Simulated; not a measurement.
The parent structure is TiSe$_{2}$ in the CdI2 type structure (space group P-3m1, No. 164; a = 3.480 Å, c = 5.872 Å; layered, stacked along the Cartesian z axis; relaxed with 0.1 eV smearing). Axes: x lies along a and z along c of the hexagonal cell.

(Cell as relaxed with PBE-D3(BJ).)

Levels (PAW): PBE-D3(BJ) (420 eV, no SOC); r2SCAN+rVV10 (500 eV, no SOC).

Each level relaxes its own structure.

```
base                 PBE-D3(BJ)  r2SCAN+rVV10
-------------------  ----------  ------------
volume per atom        20.53 Å³      21.98 Å³
lattice parameter a     3.480 Å       3.542 Å
band gap                   zero          zero
```

Now apply this change: biaxial strain −0.35 %, plane normal [001], relaxed out of plane (Cartesian); in-plane vectors clamped, the third vector and the atoms free.

| quantity | PBE-D3(BJ) | r2SCAN+rVV10 |
|---|---|---|
| shortest interatomic distance | 2.538 Å | ___ |
| mean in-plane stress (compression positive) | +0.5 GPa | ___ |

Task: What does r2SCAN+rVV10 give?

Result: 
- shortest interatomic distance, r2SCAN+rVV10: 2.547 Å
- mean in-plane stress (compression positive), r2SCAN+rVV10: +0.5 GPa

PBE-D3(BJ)'s shortest interatomic distance lies 0.009 Å below r2SCAN+rVV10's (0.3 %); the two agree on the in-plane stress. Neither level is exact; r2SCAN+rVV10 is the comparison here, not a measurement.

Stability against distortions was not tested. All final runs are without spin polarisation. The zero or small gap of TiSe2 can change with the level of theory.
